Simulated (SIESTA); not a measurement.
Worked example: self-consistent single point of LiF (P1, 2 atoms in the cell) in SIESTA.

Method: GGA PBE, numerical atomic orbitals TZP, PseudoDojo PBE standard norm-conserving potentials (rewritten from UPF to PSML) in SIESTA 5.4.2.

The change in words: atoms moved at random. Reference geometry:
```
CELL_PARAMETERS angstrom
      0.00000     2.01803     2.01803
      2.01803     0.00000     2.01803
      2.01803     2.01803     0.00000
ATOMIC_POSITIONS crystal
  Li 0.00000 0.00000 0.00000
  F  0.50000 0.50000 0.50000
```

Reference input (self-consistent single point, DFT, GGA PBE, numerical atomic orbitals TZP, PseudoDojo PBE standard norm-conserving potentials (rewritten from UPF to PSML)): XC.functional = GGA; XC.authors = PBE; potentials = PseudoDojo PBE standard; PAO.BasisSize = TZP; PAO.EnergyShift = 0.01 Ry; MeshCutoff = 400 Ry; kgrid.MonkhorstPack = 9 9 9; OccupationFunction = FD; ElectronicTemperature = 10 K; PAO.Polarization.NonPerturbative = true; MaxSCFIterations = 150; SCF.Mixer.Method = Pulay. This run's input differs from it in these lines:

```diff
@@ -18,4 +18,4 @@
 %block AtomicCoordinatesAndAtomicSpecies
-     0.000000000    0.000000000    0.000000000  1
-     3.813525901    3.813525901    3.813525901  2
+     0.010292706   -0.033070897    0.019490931  1
+     3.803233195    3.846596798    3.794034970  2
 %endblock AtomicCoordinatesAndAtomicSpecies
```

Output, abridged:

```
        iscf     Eharris(eV)        E_KS(eV)     FreeEng(eV)     dDmax    Ef(eV) dHmax(eV)
   scf:    1     -868.523861     -870.110135     -870.110135  0.874576 -8.238065  1.759705
   scf:    2     -870.177511     -870.147312     -870.147312  0.039621 -8.425750  0.936574
   scf:    3     -870.165664     -870.161237     -870.161237  0.055985 -8.732473  0.326679
   scf:    4     -870.162790     -870.162118     -870.162118  0.019137 -9.018494  0.047804
   scf:    5     -870.161805     -870.162024     -870.162024  0.004182 -8.990454  0.077305
   scf:    6     -870.162195     -870.162140     -870.162140  0.003117 -8.982773  0.005342
   scf:    7     -870.162141     -870.162140     -870.162140  0.000224 -8.982119  0.001052
   scf:    8     -870.162140     -870.162140     -870.162140  0.000010 -8.982105  0.000814
   scf:    9     -870.162140     -870.162140     -870.162140  0.000037 -8.982072  0.000003
   scf:   10     -870.162140     -870.162140     -870.162140  0.000000 -8.982072  0.000000
SCF Convergence by DM+H criterion
max |DM_out - DM_in|         :     0.0000001217
max |H_out - H_in|      (eV) :     0.0000003559
SCF cycle converged after 10 iterations

Using DM_out to compute the final energy and forces

siesta: E_KS(eV) =             -870.1621

siesta: E_KS - E_eggbox =      -870.1621

siesta: Atomic forces (eV/Ang):
     1   -0.014658    0.066049   -0.032005
     2    0.016372   -0.066698    0.033525
   Tot    0.001714   -0.000649    0.001520
   Max    0.066698
   Res    0.043670    sqrt( Sum f_i^2 / 3N )
   Max    0.066698    constrained

Stress tensor Voigt[x,y,z,yz,xz,xy] (kbar):       12.72       12.83       13.21       -0.70       -0.29       -0.36
(Free)E + p*V (eV/cell)     -870.2947
Target enthalpy (eV/cell)     -870.1621

siesta: Program's energy decomposition (eV):
siesta: FreeEng =      -870.162140

   [... lines left out ...]
siesta: Cell volume =         16.436657 Ang**3
siesta:         -12.92011113        -11.63079922  kBar
   [... lines left out ...]
               3dx2-y2
   2  7.244   1.479  -0.204   0.527   1.625   1.625   1.624  -0.323  -0.323
             -0.323   0.506   0.506   0.506   0.003   0.003   0.005   0.004

              0.005

mulliken: Qtot =       10.000

Mulliken Atomic Populations:
Atom #   charge [q] valence [e]  Species
     1     0.244298    2.755702  Li
     2    -0.244298    7.244298  F
 Total    -0.000000
```

The run converged in 10 iterations. Against the reference run the free energy is nearly the same (within 1 meV/atom), the pressure moves little (-1.19 to -1.29 GPa), the largest force goes from 0.000 to 0.076 eV/Å and the gap on the mesh moves little (8.986 to 8.983 eV).

The starting cell comes from a database of computed structures (which also holds hypothetical and non-ambient phases and stackings), without a prior relaxation at this level. Its lattice was rescaled by a random factor within 2.5 % of one. For this run, on top of that: atoms moved at random. Values carry the incompleteness of an atom-centred basis.
